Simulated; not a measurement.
Subject: the formation energy of the neutral Cu_i in P (black phosphorus, Cmce). Reaction: 96 P (black phosphorus) + Cu (fcc) → cell A.

Cell A: a supercell of 96 sites of P (black phosphorus, Cmce) with Cu off the lattice sites (4 P at 2.20–2.29 Å); an odd number of electrons; spin state with PBE: no moments, k-point mesh 2×2×2.
```xyz
97
Lattice="13.2929 0.0000 0.0000 0.0000 10.1914 0.0000 0.0000 0.0000 12.4749" Properties=species:S:1:pos:R:3 pbc="T T T"
P     -0.0312     6.2346     3.8559
P      1.6607     9.0744     0.2849
P     -0.0077     9.1211     1.7549
P      1.6632     6.2384     2.4020
P      1.6516     1.1515     3.7796
P      0.0551     3.9791     0.2921
P      1.6747     4.0475     1.8170
P      0.0346     1.1411     2.2448
P      0.0134     6.1670     8.1134
P      1.6405     9.1704     4.4082
P     -0.0414     9.1501     5.8740
P      1.6542     6.2080     6.6037
P      1.6611     1.0562     8.0486
P     -0.0019     4.0613     4.4704
P      1.6575     4.0413     5.9542
P     -0.0168     1.1010     6.5920
P      0.0306     6.1717    12.1751
P      1.6467     9.0535     8.5989
P     -0.0058     9.0383    10.0928
P      1.6667     6.1620    10.6713
P      1.6718     1.0606    12.1345
P     -0.0033     3.9604     8.6810
P      1.6877     3.9616    10.1181
P      0.0077     1.0407    10.6636
P      3.3264     6.2428     3.8863
P      4.9700     9.0739     0.2842
P      3.3156     9.0895     1.7733
P      4.9901     6.2383     2.4027
P      4.9801     1.1517     3.7780
P      3.3271     4.0396     0.3361
P      4.9786     4.0471     1.8182
P      3.3151     1.0985     2.3089
P      3.3266     6.1775     8.0803
P      4.9915     9.1708     4.4078
P      3.3163     9.1276     5.8825
P      4.9982     6.2074     6.6028
P      4.9706     1.0552     8.0492
P      3.3267     4.0581     4.4802
P      4.9958     4.0406     5.9543
P      3.3160     1.0909     6.5610
P      3.3269     6.2077    12.1484
P      4.9855     9.0528     8.5998
P      3.3157     9.0218    10.0735
P      4.9867     6.1608    10.6712
P      4.9585     1.0604    12.1349
P      3.3263     3.9762     8.6167
P      4.9659     3.9608    10.1169
P      3.3153     1.0192    10.6437
P      6.6842     6.2341     3.8571
P      8.2972     9.0938     0.2731
P      6.6385     9.1197     1.7543
P      8.2754     6.1904     2.2907
P      8.2752     1.2560     3.6905
P      6.5983     3.9783     0.2936
P      8.2942     3.9953     1.7270
P      6.5964     1.1402     2.2418
P      6.6392     6.1672     8.1121
P      8.3008     9.3044     4.3543
P      6.6751     9.1505     5.8712
P      8.4005     6.0475     6.7567
P      8.2703     1.0693     8.1258
P      6.6552     4.0608     4.4704
P      8.3252     3.9458     5.9361
P      6.6486     1.1006     6.5928
P      6.6225     6.1707    12.1752
P      8.3187     9.0567     8.6291
P      6.6374     9.0371    10.0944
P      8.2947     6.1493    10.7055
P      8.2870     1.0859    12.1436
P      6.6562     3.9605     8.6792
P      8.2494     3.9269    10.2506
P      6.6237     1.0396    10.6651
P      9.9735     6.0509     3.6849
P     11.6272     9.0949     0.2730
P      9.9622     9.1206     1.7539
P     11.6708     6.1904     2.2893
P     11.6496     1.2531     3.6935
P      9.9727     3.9909     0.2492
P     11.6520     3.9954     1.7259
P      9.9638     1.1435     2.2292
P      9.9718     5.9831     8.3180
P     11.6256     9.3002     4.3566
P      9.9623     9.4195     5.7779
P     11.5449     6.0459     6.7587
P     11.6548     1.0691     8.1254
P      9.9732     3.9157     4.4301
P     11.6212     3.9448     5.9362
P      9.9627     1.2772     6.7001
P      9.9726     6.1799    12.1691
P     11.6049     9.0569     8.6284
P      9.9620     9.0474    10.1264
P     11.6508     6.1504    10.7057
P     11.6379     1.0869    12.1425
P      9.9724     3.8098     8.8429
P     11.6950     3.9281    10.2513
P      9.9621     1.0588    10.6739
Cu     9.9764     7.2063     5.5597
```

Reference: P (black phosphorus, Cmce), 96 atoms in the cell, the relaxed perfect crystal repeated, atoms not moved again, k-point mesh 2×2×2 on the run's own vectors.

Reference: Cu (fcc, Fm-3m), 1 atom in the cell; spin state with PBE: run without spin, k-point mesh 28×28×28 on the run's own vectors. Conventional cell: a = 3.562 Å, b = 3.562 Å, c = 3.562 Å, α = 90.00°, β = 90.00°, γ = 90.00°.

Plane-wave PAW calculations with the program, its PAW set soft_1, cutoff 420 eV, 500 eV for r2SCAN. The structures are at rest with PBE+D3(BJ), within the held lattices; other levels are single points on them. Neutral cells; Fermi-Dirac smearing of at most 0.10 eV in the solids, energies taken to zero width. The lattices are those relaxed with PBE+D3(BJ), so at other levels the solids can be strained, which adds to the spread. Larger cells are relaxed from a start prepared with the learned potential CHGNet, on a coarser mesh till forces fall under 0.03 eV/Å, which some starts already meet. A dispersion term (D3(BJ), or D4 for r2SCAN) was computed beside these levels and is taken off wherever the name lacks it. Space groups of crystals are read within 0.01 Å. No zero-point or thermal terms. No structure search was made; lower ones may exist. Values are for these cell sizes. Mesh and cell size may move defect energies by 0.1 eV or more.

**Question.** Estimate the value that r2SCAN returns for this input.

**Answer.** 0.98 eV, for 96 P (black phosphorus) + Cu (fcc) → cell A.

**Question.** What do the other levels give, and how wide is the spread?

**Answer.** 
```tsv
Level	value (eV)	less r2SCAN
PBE+D3(BJ)	0.62	-0.36
r2SCAN+D4	0.90	-0.08
```

The levels shown span 0.36 eV, from PBE+D3(BJ) (0.62) to r2SCAN (0.98).
